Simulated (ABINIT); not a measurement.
ABINIT 10.0.3, DFT, PBE, plane waves, JTH v2.0 PBE PAW: wurtzite ZnO (Zn4O4), 8 atoms. Basis and mesh were picked for this test and aren't claimed converged.

| Property | Value |
|---|---|
| cell | 6.50, 3.25, 5.21 Å; 90, 90, 120° |
| task | scf |
| ecut | 22 Ha |
| pawecutdg | 44 Ha |
| nband | 40 |
| k mesh (ngkpt) | 6×6×6 |
| shiftk | 0×0×0 |
| nstep | 100 |
| tolvrs | 1e-09 |
| occopt | 7 |
| tsmear | 0.002 Ha |
| diemac | 12 |
| prtwf | 0 |
| prtden | 0 |
| paral_kgb | 1 |
| ranks over k-points and spins (np_spkpt) | 16 |
| ranks over bands (npband) | 2 |
| ranks over FFT planes (npfft) | 2 |
| bands a rank in one block (bandpp) | 1 |
| wfoptalg | 14 |
| nline | 4 (default) |
| iscf | 17 (default) |
| npulayit | 7 (default) |
| diemix | 0.7 (default) |
| dielng | 1.07748 (default) |
| kptopt | 1 (default) |
| k-points after symmetry | 64 |
| bands | 40 |
| symmetry operations | 8 |

Hardware: AMD EPYC (Zen 5), 96 cores on 1 socket, no SMT, 12 L3 cache groups.

Run on 64 ranks, it takes 12 s from launch to exit:

```bash
OMP_NUM_THREADS=1 mpirun -np 64 abinit run.abi
```

From its output:

```
 Symmetries : the unit cell is not primitive
================================================================================
 Values of the parameters that define the memory need of the present run
     intxc =       0    ionmov =       0      iscf =      17    lmnmax =      18
     lnmax =       6     mgfft =      60  mpssoang =       3    mqgrid =    3177
     natom =       8  nloc_mem =       2    nspden =       1   nspinor =       1
    nsppol =       1      nsym =       8    n1xccc =       1    ntypat =       2
    occopt =       7   xclevel =       2
-    mband =          40        mffmem =           1         mkmem =           4
       mpw =         800          nfft =       43200          nkpt =          64
Pmy_natom=         1
 PAW method is used; the additional fine FFT grid is defined by:
   mgfftf=        80    nfftf =     96000
================================================================================
P This job should need less than                      48.304 Mbytes of memory.
-          fftalg         312
           istwfk        2    0    0    1    0    0    0    0    0    0
            ngfft          60      30      48
          ngfftdg          80      40      60
-          npband           2
-           npfft           2
-        np_spkpt          16
        paral_kgb           1
         wfoptalg          14
-   mpi_nproc: 64, omp_nthreads: -1 (-1 if OMP is not activated)
solver: {iscf: 17, nstep: 100, nline: 4, wfoptalg: 14, }
...
-<BEGIN_TIMER mpi_nprocs = 64, omp_nthreads = 1, mpi_rank = 0>
- cpu_time =           11.9, wall_time =           12.0
-
- routine                                    cpu     %          wall   %        number of calls
-                                                                                (-1=no count)
- fourwf%(pot)                              4.588   0.6         4.589   0.6           7164
- nonlop(apply)                             1.829   0.2         1.829   0.2           7164
- fourdp                                    0.805   0.1         0.806   0.1            293
- xc:pot/=fourdp                            0.793   0.1         0.793   0.1             17
- pspini                                    0.721   0.1         0.721   0.1              1
- mkrho/=                                   0.428   0.1         0.431   0.1             32
- vtorho(MPI)                               0.409   0.1         0.409   0.1             16
- pawmkrho                                  0.202   0.0         0.207   0.0             16
- ewald                                     0.161   0.0         0.161   0.0              1
- vtowfk(contrib)                           0.150   0.0         0.150   0.0             64
- stress                                    0.105   0.0         0.105   0.0              1
- ewald2 (+vdw_dftd)                        0.098   0.0         0.098   0.0              1
- pawinit                                   0.093   0.0         0.093   0.0              2
- pawdenpot                                 0.069   0.0         0.069   0.0             16
- vtowfk(ssdiag)                            0.043   0.0         0.043   0.0             -1
- getghc(/=fourXX,nonlop,fock_XX)           0.034   0.0         0.033   0.0             -1
- get_dtsets_pspheads                       0.029   0.0         0.030   0.0              1
- abinit(outvars)                           0.027   0.0         0.029   0.0              1
- symrhg(no FFT)                            0.024   0.0         0.024   0.0             16
- pawdij/symdij                             0.017   0.0         0.020   0.0             16
- abinit(after driver)                      0.015   0.0         0.016   0.0              1
- forces                                    0.010   0.0         0.010   0.0              1
- newkpt(excl. rwwf   )                     0.009   0.0         0.009   0.0             -1
- abinit(init,iofn1,herald)                 0.005   0.0         0.008   0.0              1
- setsym                                    0.005   0.0         0.005   0.0              1
- vtorho:pawmkrhoij                         0.005   0.0         0.005   0.0             16
- pawmkrho:symrhoij                         0.004   0.0         0.008   0.0             16
- prep_bandfft_tabs                         0.004   0.0         0.004   0.0              8
- abinit(chkinp,chkvars)                    0.004   0.0         0.004   0.0              1
- nhatgrid                                  0.004   0.0         0.004   0.0              2
- kpgsph                                    0.003   0.0         0.003   0.0             68
- mkffnl                                    0.001   0.0         0.001   0.0              8
- vtowfk  (1)                               0.001   0.0         0.001   0.0             64
- scfcv-scprqt                              0.001   0.0         0.001   0.0             16
- others (126)                              0.000   0.0         0.000   0.0             -1
-<END_TIMER>
[partitions, summed over ranks]
 Partitioning of scfcv_core
- scfcv_core                              706.322  92.3       706.400  92.3             64
- scfcv_core(setvtr)                       16.433   2.1        16.434   2.1           1024
- scfcv_core(loop, PAW)                     8.708   1.1         8.713   1.1           1024
- scfcv_core(vtorho(f))                   571.237  74.6       571.285  74.6           1024
- scfcv-scprqt                              1.350   0.2         1.351   0.2           1024
- scfcv_core(mix den - newrho)             13.288   1.7        13.293   1.7            960
- scfcv_core(rhotov)                       77.034  10.1        77.041  10.1            960
- scfcv_core(just after scf)                1.701   0.2         1.702   0.2             64
- scfcv_core(afterscfloop)                 15.699   2.1        15.704   2.1             64
- scfcv_core(outscfcv)                      0.640   0.1         0.641   0.1             64
- subtotal                                706.322  92.3       706.400  92.3
 Partitioning of vtorho
- vtorho                                  571.230  74.6       571.278  74.6           1024
- vtorho(bef. spin loop)                    0.535   0.1         0.536   0.1           1024
- vtorho(bef. kpt  loop)                    6.876   0.9         6.879   0.9           1024
- vtorho(bef. vtowfk)                       0.233   0.0         0.233   0.0           4096
- vtowfk                                  508.191  66.4       508.221  66.4           4096
- vtorho(MPI)                               9.194   1.2         9.194   1.2           1024
- vtorho(newocc)                            0.926   0.1         0.929   0.1           1024
- vtorho(mkrho 1)                          31.271   4.1        31.276   4.1           1024
- vtorho(mkrho 2)                          13.744   1.8        13.754   1.8           1024
- (other)                                   0.160   0.0         0.156   0.0             -1
- subtotal                                571.230  74.6       571.278  74.6
 Partitioning of vtowfk
- vtowfk                                  508.191  66.4       508.221  66.4           4096
- lobpcgwf                                494.528  64.6       494.559  64.6           4608
- vtowfk(subdiago)                          2.905   0.4         2.907   0.4           4608
- prep_nonlop%vtowfk                        9.927   1.3         9.928   1.3          81920
- vtowfk(3)                                 0.612   0.1         0.611   0.1            -64
- subtotal                                508.191  66.4       508.221  66.4
 Partitioning of getghc
- getghc                                  424.783  55.5       424.806  55.5         465632
- fourwf%getghc                           291.609  38.1       291.648  38.1         458476
- nonlop%getghc                           130.963  17.1       130.979  17.1         458476
- getghc(/=fourXX,nonlop,fock_XX)           2.211   0.3         2.179   0.3            -64
- subtotal                                424.783  55.5       424.806  55.5
```

Times are wall-clock medians of two to five runs, from launch to exit, with nothing else on the machine. Unless noted, each process is bound to its own block of adjacent cores. The build: conda-forge: MPICH, OpenBLAS, FFTW3, no OpenMP, no ScaLAPACK; another build can shift the numbers. Scratch files lie in a memory file system.

What holds this run back, and which change relieves it on the same cores with the result kept within 1.0 meV/atom in energy, 10 meV/Å in forces (largest component), 0.050 GPa in pressure?

The largest part is solving the bands at each k-point (vtowfk), 64 % of the time from launch to exit. Inside it, the FFT part of H·ψ (fourwf%getghc) takes 4.6 s of 7.9 s. One change that relieves it (others may too): going from np_spkpt = 16, npfft = 2 to np_spkpt = 8, npfft = 4, one of the fastest among the values tried that keep the result: 12 s to 9.4 s (1.3× as fast). The largest move is in solving the bands at each k-point (vtowfk): 7.9 s to 6.3 s. The FFT part of H·ψ (fourwf%getghc) goes from 4.6 s to 2.6 s, more than the whole drop in vtowfk, so the rest of vtowfk gets slower. What the program resolved moves too: np_spkpt from 16 to 8, npfft from 2 to 4, FFT grid from 60×30×48 to 64×32×48. These two results differ by: energy under 0.001 meV/atom, forces (largest component) under 0.001 meV/Å, pressure equal as printed. Others tried: np_spkpt = 16, npband = 1, npfft = 4, bandpp = 1, wfoptalg = 14 (9.6 s); np_spkpt = 4, npband = 4, npfft = 4, bandpp = 1, wfoptalg = 14 (9.6 s); np_spkpt = 64, npband = 1, npfft = 1, bandpp = 40, wfoptalg = 114 (10 s); np_spkpt = 8, npband = 8, npfft = 1, bandpp = 1, wfoptalg = 114 (12 s); np_spkpt = 8, npband = 4, npfft = 2, bandpp = 1, wfoptalg = 14 (12 s); np_spkpt = 32, npband = 1, npfft = 2, bandpp = 1, wfoptalg = 14 (13 s); np_spkpt = 4, npband = 8, npfft = 2, bandpp = 1, wfoptalg = 14 (13 s).
